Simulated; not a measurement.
Adsorption energy and surface dipole of O on monolayer 1H MoS2, one in a 1x1 cell, started at the site 'top S', worked from the runs' numbers; total energies count from the potentials' own zero.

Host crystal: monolayer 1H MoS2, with a band gap (PBE, scalar-relativistic without spin-orbit coupling).

Method: PBE (plane waves to 420 eV, PAW).

Set-up: 4 atoms; mesh 6x6x1; 0.01 eV smearing; dipole correction on; 1 atoms held, the rest relaxed; held to the start's symmetry, so lower structures may exist; spin-polarised, no spin-orbit, no U, no dispersion correction. The starting moment vanished. At the end it is bonded to S. In PBE it is, or lies within 0.03 eV of, the lowest of the starts that converged.

```
quantity                                                           value
----------------------------------------------------------  ------------
slab with the adsorbate                                     -7328.069 eV
clean slab, same cell and mesh                              -6762.815 eV
reference, ½ O2(g)                                           -564.968 eV
area of the cell                                                 8.78 Å²
change of the step from the bottom to the top vacuum level      2.782 eV
```

Question: What is the adsorption energy against this reference?

Answer: E(slab + adsorbate) − E(slab) − E(reference) = -0.29 eV, so in this state the adsorbate is more stable than in the reference, at a coverage of 11.39 a nm².

Question: What dipole does adsorption add to the slab along the outward normal (Helmholtz relation, ε₀ = 0.005526 e/(V·Å))?

Answer: p = −ε₀·A·ΔV = -0.135 e·Å = -0.65 D; its negative end points to the vacuum, which raises the vacuum level.
